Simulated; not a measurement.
**H on the 1x1 (111) surface of rock-salt TiN (cut with top plane N), one in a 2x1 cell, started at the site 'hollow Ti'**

Host crystal: rock-salt TiN, a metal or without a clear band gap (PBE).

Level of theory: PBE (plane waves to 420 eV, PAW).

Set-up: 15 atoms, 6.9 Å thick at the start under the adsorbate (thin: gaps and levels are the slab's own); mesh 5x10x1; 0.1 eV smearing; dipole correction on; 6 atoms held, the rest relaxed; no symmetry held; no spin, no spin-orbit, no U, no dispersion correction. At the end it is bonded to N. In PBE it is, or lies within 0.03 eV of, the lowest of the starts that converged.

```yaml
adsorption energy against ½ H2(g): -88 kJ/mol
work_function_of_the_top_face: 4.12 eV
change_of_the_step_from_the_bottom_to_the_top_vacuum_level_against_the_clean_slab: -2.60 eV
energy_released_by_relaxation: 2.76 eV
height of the binding atom over the mean of the host atoms within 0.3 Å of the top one: 1.064 Å
nearest_host_atoms_of_the_binding_atom: N at 1.02 Å, Ti at 2.65 Å, Ti at 2.68 Å
largest_move_of_a_host_atom: 0.15 Å
note: in the relaxation the adsorbate left its starting site by 1.5 Å
cost: about 17 core-minutes (a rough figure)
```

A negative adsorption energy means that the adsorbate is more stable on the surface than in its reference.
